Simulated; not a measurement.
Start from SiC in the zinc blende structure (space group F-43m, No. 216; a = 4.380 Å). Axes: x, y, z lie along the cube axes.

It is then changed as follows: compressive biaxial strain of 0.68 % in the plane normal to [001], as in epitaxy on a mismatched substrate; the out-of-plane cell vector and the atoms relax.

Levels (PAW, earlier PAW set): PBE (420 eV, spin-orbit coupling left out); HSE06+SOC (420 eV, with spin-orbit coupling).

The geometry is relaxed with PBE.

| Item | Value |
|---|---|
| PBE valence-band top at Γ | 0.00, 0.00, -0.08 eV |
| PBE lowest conduction level above the VBM at special points | X 1.31 eV; M 1.41 eV; S 3.22 eV; Γ 6.11 eV |

With HSE06+SOC at the same geometry, the valence-band top at Γ (three highest Kramers pairs, from the VBM) becomes 0.00, -0.01, -0.09 eV (PBE: 0.00, 0.00, -0.08 eV); the lowest conduction level above the VBM at special points changes from X 1.31 eV; M 1.41 eV; S 3.22 eV; Γ 6.11 eV to X 2.16 eV; M 2.27 eV; S 4.19 eV; Γ 7.40 eV.

Single points use the geometry relaxed with PBE. HSE06 was sampled on its mesh, a few special points and the semilocal edge points, so its gap is an upper bound. The spin-orbit shifts are approximate. The levels and masses belong to the bands next to the band gap. Whether these cells are dynamically stable was not tested. Labels are those of the standard path for the cell's own space group.
